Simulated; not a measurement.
Worked example: self-consistent single point of a (111) slab of Sn (cut from a parent of space group no. 227; 4 atoms in the cell) in the unnamed code.

Method of the run: PBE (plane waves, PAW; the unnamed code).

```xyz
4
Lattice="4.6022 0.0000 0.0000 2.3011 3.9856 0.0000 0.0000 0.0000 20.5760" Properties=species:S:1:pos:R:3 pbc="T T T"
Sn     4.0269     2.3249     7.0000
Sn     4.0269     2.3249     9.8183
Sn     6.3280     3.6535    10.7577
Sn     6.3280     3.6535    13.5760
```

Reference input (self-consistent single point, DFT, PBE, plane waves, default PAW files): basis.ecutwfc = 30.9 Ry; kpoints.mp_grid.grid = 6 6 1; hamiltonian.xc = pbe; hamiltonian.pseudopotentials = {kind: paw} (the program's default PAW files); scf.occupations.method = fermi_dirac; scf.occupations.width = 0.0015 Ry. This run's input differs from it in these lines:

Unnamed-code input:
```diff
@@ -14,3 +14,3 @@
   mp_grid:
-    grid: [6, 6, 1]
+    grid: [10, 10, 1]
 hamiltonian:
```

Output, abridged:

```
SCF iter   1: F=—  HF=-24093.935185 eV  |F-HF|=—  |Δ(HF+E_count)|=         —  Δρ=1.27e-3  dr2=1.88e-2  ethr=1.77e-3  ⟨swp⟩=9.4  Hψ=2463  notcnv=0  defer=1
all-band conjugate gradients solve this SCF's bands
preconditioner: auto → LDOS
SCF iter   2: F=—  HF=-24093.932608 eV  |F-HF|=—  |Δ(HF+E_count)|=   2.58e-3  Δρ=5.25e-4  dr2=2.05e-3  ethr=3.35e-5  ⟨swp⟩=3.3  Hψ=1160  notcnv=0  defer=13
   [... lines left out ...]
SCF iter   5: F=—  HF=-24093.932467 eV  |F-HF|=—  |Δ(HF+E_count)|=   2.00e-5  Δρ=3.27e-5  dr2=1.24e-5  ethr=2.27e-7  ⟨swp⟩=3.0  Hψ=872  notcnv=0  defer=13
SCF iter   6: F=—  HF=-24093.932528 eV  |F-HF|=—  |Δ(HF+E_count)|=   6.13e-5  Δρ=1.14e-5  dr2=1.62e-6  ethr=2.21e-8  ⟨swp⟩=2.0  Hψ=852  notcnv=0  defer=13
SCF iter   7: F=—  HF=-24093.932528 eV  |F-HF|=—  |Δ(HF+E_count)|=   8.23e-8  Δρ=2.48e-6  dr2=1.81e-7  ethr=2.89e-9  ⟨swp⟩=3.0  Hψ=874  notcnv=0  defer=13
SCF iter   8: F=-24093.932528 eV  HF=-24093.932528 eV  |F-HF|=6.60e-9  |Δ(HF+E_count)|=   4.69e-8  Δρ=9.22e-7  dr2=9.44e-9  ethr=1.79e-10  ⟨swp⟩=10.4  Hψ=1971  notcnv=0
SCF 1 converged in 8 iterations: F = -24093.932528 eV  dr2 = 9.44e-9
Free energy (F): -24093.932528 eV
Internal energy: -24093.926132 eV  (E = F + TS)
E sigma→0 (E₀):  -24093.929330 eV
Entropy (-TS):   -0.006396 eV (-1.599 meV/atom)
Fermi energy:    -0.127302 eV
--- Forces (eV/Å), atoms counted from 1 ---
  atom   1  Sn    -0.00000000    -0.00000000    -0.28133655
  atom   2  Sn     0.00000000    -0.00000000    -0.20642404
  atom   3  Sn     0.00000000     0.00000000     0.20642404
  atom   4  Sn    -0.00000000     0.00000000     0.28133655
--- Stress (GPa, compression-positive) ---
       -1.007283       0.000000      -0.000000
       -0.000000      -1.007283       0.000000
       -0.000000       0.000000       0.867594
  P = ⅓ Tr σ = -0.3823 GPa (-3.823 kbar)
  The stress holds the Pulay correction. Without it, at fixed plane waves, as pw.x and ABINIT print it: P = -0.3907 GPa
```

The run converged in 8 iterations. Against the reference run the free energy falls by 5.8 meV/atom and the largest force hardly changes (0.286 to 0.281 eV/Å).

The starting cell has typed, rounded lattice constants, without a prior relaxation at this level. The slab is cut from that crystal (grey tin, diamond structure), and its faces are unrelaxed. The cut runs through the buckled double layers, so each outermost atom keeps one neighbour and has three broken bonds. The usual (111) cut, between double layers, breaks only one bond per surface atom. Its lattice was rescaled by up to half a per cent.
